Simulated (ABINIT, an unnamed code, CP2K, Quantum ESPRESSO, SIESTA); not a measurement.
## Cu3N (Pm-3m, 4 atoms in the cell) computed with different codes at matched settings

Self-consistent single point.

```
Cu3N
1.0
    3.74986     0.00000     0.00000
    0.00000     3.74986     0.00000
    0.00000     0.00000     3.74986
Cu N
3 1
Direct
  0.00000   0.00000   0.50000
  0.50000   0.00000   0.00000
  0.00000   0.50000   0.00000
  0.00000   0.00000   0.00000
```

All programs got the same cell, k-point mesh and kind of occupations (in the unnamed code's words: kpoints.mp_grid.grid = 6 6 6; scf.occupations.method = fermi_dirac; scf.occupations.width = 0.01 Ry); potentials, basis and cutoffs are each program's usual ones.

```
code                                                                                                                                model  pressure (GPa)  k-points       cutoff
----------------  -----------------------------------------------------------------------------------------------------------------------  --------------  --------  -----------
unnamed                                                                                                            PBE, default PAW files            7.82        20      default
Quantum ESPRESSO                                                                        PBE, SSSP 1.1.2 efficiency (PBE) pseudopotentials            7.37        20        50 Ry
CP2K                                                              PBE, GPW, DZVP-MOLOPT-SR-GTH basis, GTH-PBE potentials (GTH_POTENTIALS)           11.02       112  grid 600 Ry
ABINIT                                                                                                        PBE, PAW (JTH v2.0 PBE PAW)            7.92        20        60 Ry
SIESTA            GGA PBE, numerical atomic orbitals DZP, PseudoDojo PBE standard norm-conserving potentials (rewritten from UPF to PSML)            9.32       132  grid 300 Ry
```

The spread over the programs that give each value: pressure within 3.65 GPa.

The starting cell comes from a database of computed structures (which also holds hypothetical and non-ambient phases and stackings), without a prior relaxation at this level. Its lattice was rescaled by a random factor within 2.5 % of one. On the unnamed code's run: Spin polarisation is off. In the base run, with a pressure of about 8 GPa the cell is away from its equilibrium volume at this level. The run gives no clean gap (levels at the Fermi energy touch, overlap or are partly filled at this smearing), which alone does not show that the compound is a metal.

Task: Why do the programs differ, and what cannot be compared?

Result: Differences of this kind can come from the potentials, where these differ, and from what each basis and cutoff leave unconverged. The valence holds different numbers of electrons (unnamed code 62, Quantum ESPRESSO 62, CP2K 38, ABINIT 62, SIESTA 62). The zero of total energies and Fermi levels follows the potentials and each program's conventions, so they are not compared here. CP2K and SIESTA use small atom-centred bases, whose incompleteness enters pressures, forces and empty levels differently from a plane-wave cutoff. The unnamed code's pressure is given at a fixed set of plane waves, as the other plane-wave codes print theirs; with its correction for the finite basis it is 8.08 GPa (the shift of 0.26 GPa shows how far the cutoff is from converged). The unnamed code's smearing width was typed in Ry to four decimals, and here it matches the others to well below one per cent, so it does not explain the differences. The programs reduce the same mesh by symmetry to different extents, which changes the work and not the result. In the pressure, CP2K (by 3.20) and SIESTA (by 1.50) lie more than 1 GPa from the median of the plane-wave programs.

Left out of this page: GPAW and Elk (not drawn, or without a comparable value); FLEUR (with a known weakness of the program).

Keys are those of the unnamed code.
